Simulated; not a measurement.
## V_W+Au_W (bcc W host)

Method: PBE, PAW (plane waves to 420 eV). Cell and caveats: 54-site cell; 4×4×4 shifted k-points; start: the W site; W 2.76 Å away; no spin–orbit coupling; energies good to tenths of an eV; the relaxation kept the symmetry of the starting site; relaxed from one start, so a lower configuration may exist.

Closest neighbours after relaxation, in Å: of the emptied site: Au 2.33, then W from 2.72 on; of the Au atom: W 2.71, W 2.71, W 2.71, then W from 2.91 on.

Formation energies E_f are those of the neutral cell. Chemical conditions: host crystal and elements as references (Δμ(W) = 0.00 eV, Δμ(Au) = 0.00 eV; Au taken from its element, since no compound that bounds it was computed at this level; only phases computed here count, gases as isolated molecules at 0 K). Reference phases: Au: fcc Au, W: bcc W.

The name describes the start; the neighbours show where the atoms ended.

```tsv
charge	moment (μB)	point group	largest move off a lattice site (Å)	E_f, host crystal and elements as references (eV)
0	not spin-polarised	C3v	0.42	4.23
```

Point groups are those of the whole cell at tolerances of 0.03 and 0.1 Å ("near" where only the looser one holds); none is given for unsettled states.

All states together cost very roughly 90 core-minutes.
